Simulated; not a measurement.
Functionals compared on F on the 1x1 (100) surface of rock-salt TiC (cut with top plane C + Ti), one in a 2x2 cell, started at the site 'bridge C-Ti (span 2.2 Å)', in the program (plane waves, PAW). The structure was relaxed with PBE; the other rows are single points on it, each with its references at the same level. Cutoff 420 eV (500 eV for r2SCAN).

Host crystal: rock-salt TiC, a metal or without a clear band gap (PBE).

Set-up: 33 atoms, 6.6 Å thick at the start under the adsorbate (thin: gaps and levels are the slab's own); mesh 5x5x1; 0.1 eV smearing; dipole correction on; 16 atoms held, the rest relaxed; held to the start's symmetry, so lower structures may exist; no spin, no spin-orbit, no U, no dispersion correction. At the end it is bonded to Ti. In PBE it is, or lies within 0.03 eV of, the lowest of the starts that converged. These notes are the PBE run's. Adsorption energies are against ½ F2(g). A negative adsorption energy means that the adsorbate is more stable on the surface than in its reference.

```tsv
functional	adsorption energy (eV)	work function of the top face (eV)	change of the work function (eV)	rough cost of the single point
PBE	-2.83	6.13	1.68	–
RPBE	(withheld)	(withheld)	(withheld)	very roughly 80 core-seconds
r2SCAN	-3.08	6.28	1.77	around 2.4 core-minutes (rough)
```

Q: What belongs in the gaps?

A: 
- RPBE, adsorption energy (eV): -2.74
- RPBE, work function of the top face (eV): 5.99
- RPBE, change of the work function (eV): 1.70

The program is a code for electronic structure.
